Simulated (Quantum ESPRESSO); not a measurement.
# A self-consistent single point of FeGe2 (I4, 6 atoms in the cell) with Quantum ESPRESSO

Method: LDA (PZ), PSlibrary ultrasoft (LDA) pseudopotentials (plane waves; Quantum ESPRESSO).

Input:

```fortran
&control
    calculation = 'scf'
    prefix = 'FeGe2'
    outdir = './work'
    pseudo_dir = './'
    tprnfor = .true.
    tstress = .true.
/
&system
    ibrav = 7
    A = 5.88951400
    C = 4.87829600
    nat = 6
    ntyp = 2
    ecutwfc = 55
    ecutrho = 330
    occupations = 'smearing'
    smearing = 'gauss'
    degauss = 0.0073499
    nspin = 2
    starting_magnetization(1) = 0.500
/
&electrons
    conv_thr = 1.0d-9
    mixing_beta = 0.4
/
ATOMIC_SPECIES
Fe    55.8450  Fe.pz-n-rrkjus_psl.1.0.0.UPF
Ge    72.6300  Ge.pz-n-rrkjus_psl.1.0.0.UPF
ATOMIC_POSITIONS crystal
Fe    0.00000000    0.76024900    0.76024900
Fe    0.00000000    0.25000000    0.25000000
Ge   -0.80978000    0.65489000    0.15489000
Ge   -0.19022000    0.34511000    0.84511000
Ge   -0.50000000    0.84511000    0.65489000
Ge   -0.50000000    0.15489000    0.34511000
K_POINTS automatic
4 4 4  0 0 0
```

Log, with long lists cut:

```
     file Fe.pz-n-rrkjus_psl.1.0.0.UPF: wavefunction(s)  3D renormalized
     G-vector sticks info
     --------------------
     sticks:   dense  smooth     PW     G-vecs:    dense   smooth      PW
     Sum        2117    1409    445                57843    31521    5513

     bravais-lattice index     =            7
     lattice parameter (alat)  =      11.1296  a.u.
     unit-cell volume          =     570.9442 (a.u.)^3
     number of atoms/cell      =            6
     number of atomic types    =            2
     number of electrons       =        32.00
     number of Kohn-Sham states=           20
     kinetic-energy cutoff     =      55.0000  Ry
     charge density cutoff     =     330.0000  Ry
     scf convergence threshold =      1.0E-09
     mixing beta               =       0.4000
     number of iterations used =            8  plain     mixing
     Exchange-correlation= LDA
                           (   1   1   0   0   0   0   0)

     crystal axes: (cart. coord. in units of alat)
               a(1) = (   0.500000  -0.500000   0.414151 )
               a(2) = (   0.500000   0.500000   0.414151 )
               a(3) = (  -0.500000  -0.500000   0.414151 )

     reciprocal axes: (cart. coord. in units 2 pi/alat)
               b(1) = (  1.000000 -1.000000  0.000000 )
               b(2) = (  0.000000  1.000000  1.207289 )
               b(3) = ( -1.000000  0.000000  1.207289 )

     ./Fe.pz-n-rrkjus_psl.1.0.0.UPF
     Pseudo is Ultrasoft + core correction, Zval =  8.0
     Using radial grid of 1191 points,  6 beta functions with:
     Q(r) pseudized with 0 coefficients

     ./Ge.pz-n-rrkjus_psl.1.0.0.UPF
     Pseudo is Ultrasoft + core correction, Zval =  4.0
     Using radial grid of 1207 points,  4 beta functions with:
     Q(r) pseudized with 0 coefficients

     atomic species   valence    mass     pseudopotential
     Fe                8.00    55.84500     Fe( 1.00)
     Ge                4.00    72.63000     Ge( 1.00)

     Starting magnetic structure
     atomic species   magnetization
     Fe              0.500
     Ge              0.000

      4 Sym. Ops. (no inversion) found

   Cartesian axes

     site n.     atom                  positions (alat units)
         1        Fe     tau(   1) = (   0.0000000   0.0000000   0.6297157  )
         2        Fe     tau(   2) = (   0.0000000   0.0000000   0.2070755  )
         3        Ge     tau(   3) = (  -0.1548900   0.6548900  -0.0000000  )
         4        Ge     tau(   4) = (  -0.3451100  -0.1548900   0.4141510  )
         5        Ge     tau(   5) = (  -0.1548900   0.3451100   0.4141510  )
         6        Ge     tau(   6) = (  -0.3451100   0.1548900  -0.0000000  )

     number of k points=    14  Gaussian smearing, width (Ry)=  0.0073
                       cart. coord. in units 2pi/alat
        k(    1) = (   0.0000000   0.0000000   0.0000000), wk =   0.0156250
        k(    2) = (  -0.2500000   0.0000000   0.3018223), wk =   0.1250000
        k(    3) = (   0.5000000   0.0000000  -0.6036446), wk =   0.0625000
   [... 11 lines left out ...]

     Dense  grid:    57843 G-vectors     FFT dimensions: (  54,  54,  54)

     Smooth grid:    31521 G-vectors     FFT dimensions: (  45,  45,  45)

     Initial potential from superposition of free atoms

     starting charge      31.9967, renormalised to      32.0000

     Self-consistent Calculation

     iteration #  1     ecut=    55.00 Ry     beta= 0.40
     Davidson diagonalization with overlap
     ethr =  1.00E-02,  avg # of iterations =  2.0

     Threshold (ethr) on eigenvalues was too large:
     Diagonalizing with lowered threshold

     Davidson diagonalization with overlap
     ethr =  9.66E-04,  avg # of iterations =  2.4

     total energy              =    -169.32168497 Ry
     estimated scf accuracy    <       0.28821128 Ry

     total magnetization       =     3.69 Bohr mag/cell
     absolute magnetization    =     4.10 Bohr mag/cell

     iteration #  2     ecut=    55.00 Ry     beta= 0.40
     Davidson diagonalization with overlap
     ethr =  9.01E-04,  avg # of iterations =  3.2

     total energy              =    -169.31093474 Ry
     estimated scf accuracy    <       0.88505165 Ry

     total magnetization       =     3.64 Bohr mag/cell
     absolute magnetization    =     4.48 Bohr mag/cell

     iteration #  3     ecut=    55.00 Ry     beta= 0.40
     Davidson diagonalization with overlap
     ethr =  9.01E-04,  avg # of iterations =  2.2

     total energy              =    -169.41643128 Ry
     estimated scf accuracy    <       0.03816781 Ry

     total magnetization       =     3.32 Bohr mag/cell
     absolute magnetization    =     4.02 Bohr mag/cell

   [... 17 blocks of this kind left out ...]

     iteration # 21     ecut=    55.00 Ry     beta= 0.40
     Davidson diagonalization with overlap
     ethr =  6.08E-12,  avg # of iterations =  4.1

     total energy              =    -169.43682581 Ry
     estimated scf accuracy    <       0.00000001 Ry

     total magnetization       =     2.25 Bohr mag/cell
     absolute magnetization    =     2.70 Bohr mag/cell

     iteration # 22     ecut=    55.00 Ry     beta= 0.40
     Davidson diagonalization with overlap
     ethr =  6.08E-12,  avg # of iterations =  2.2

     Magnetic moment per site  (integrated on atomic sphere of radius R)
     atom   1 (R=0.167)  charge=  6.3920  magn=  1.2039
     atom   2 (R=0.167)  charge=  6.3909  magn=  1.2023
     atom   3 (R=0.176)  charge=  2.0378  magn= -0.0298
     atom   4 (R=0.176)  charge=  2.0378  magn= -0.0298
     atom   5 (R=0.176)  charge=  2.0378  magn= -0.0298
     atom   6 (R=0.176)  charge=  2.0378  magn= -0.0298

     End of self-consistent calculation

 ------ SPIN UP ------------

          k = 0.0000 0.0000 0.0000 (  3951 PWs)   bands (ev):

    -3.0114   3.1209   4.1221   4.1221   6.3669   6.3669   6.5450   6.6542
     7.2435   7.9478   8.2061   8.2061   8.3791   8.7519   9.2243   9.3926
     9.7851   9.7851  10.9117  10.9117

          k =-0.2500 0.0000 0.3018 (  3924 PWs)   bands (ev):

    -2.3548   2.2741   2.9199   3.4440   5.2792   5.6587   6.8945   7.2020
     7.4786   8.0491   8.2283   8.5385   8.8840   9.0717   9.4141   9.6740
     9.7735  10.2941  11.1697  12.0821

   [... 12 blocks of this kind left out ...]

 ------ SPIN DOWN ----------

          k = 0.0000 0.0000 0.0000 (  3951 PWs)   bands (ev):

    -3.0148   3.1748   4.2849   4.2849   6.5427   6.5427   6.6963   6.9171
     7.5071   8.2141   8.2141   8.6031   8.8052   8.8900  10.1480  10.1969
    11.1216  11.1216  11.7694  11.7696

          k =-0.2500 0.0000 0.3018 (  3924 PWs)   bands (ev):

    -2.3593   2.2946   2.9584   3.5231   5.3921   5.7535   7.1620   7.6083
     8.1600   8.6663   8.7856   8.8798   9.3610   9.7560  10.3334  10.5426
    10.9001  11.1854  11.9209  12.6362

   [... 12 blocks of this kind left out ...]

     the Fermi energy is    10.5754 ev

!    total energy              =    -169.43682581 Ry
     estimated scf accuracy    <          5.8E-10 Ry
     smearing contrib. (-TS)   =      -0.00094995 Ry
     internal energy E=F+TS    =    -169.43587586 Ry

     The total energy is F=E-TS. E is the sum of the following terms:
     one-electron contribution =      -2.48868675 Ry
     hartree contribution      =      30.95417152 Ry
     xc contribution           =     -87.57737259 Ry
     ewald contribution        =    -110.32398803 Ry

     total magnetization       =     2.25 Bohr mag/cell
     absolute magnetization    =     2.70 Bohr mag/cell

     convergence has been achieved in  22 iterations

     Forces acting on atoms (cartesian axes, Ry/au):

     atom    1 type  1   force =     0.00000000    0.00000000   -0.01723526
     atom    2 type  1   force =     0.00000000    0.00000000    0.01116098
     atom    3 type  2   force =    -0.00533997    0.00027427    0.00151857
     atom    4 type  2   force =     0.00533997   -0.00027427    0.00151857
     atom    5 type  2   force =    -0.00027427   -0.00533997    0.00151857
     atom    6 type  2   force =     0.00027427    0.00533997    0.00151857

     Total force =     0.023350     Total SCF correction =     0.000011

          total   stress  (Ry/bohr**3)                   (kbar)     P=      -67.31
  -0.00050059   0.00000000   0.00000000          -73.64        0.00        0.00
   0.00000000  -0.00050059   0.00000000            0.00      -73.64        0.00
   0.00000000  -0.00000000  -0.00037148            0.00       -0.00      -54.65

   JOB DONE.
```

The run converged in 22 iterations.

The starting cell comes from a database of computed structures (which also holds hypothetical and non-ambient phases and stackings), without a prior relaxation at this level. Its lattice was rescaled by up to half a per cent. One atom was moved a little off its site on purpose. The magnetic order is the one reached from the typed start; others were not searched systematically. With a pressure of about -7 GPa the cell is away from its equilibrium volume at this level.

Cost on one core of a shared machine: roughly 90 s.
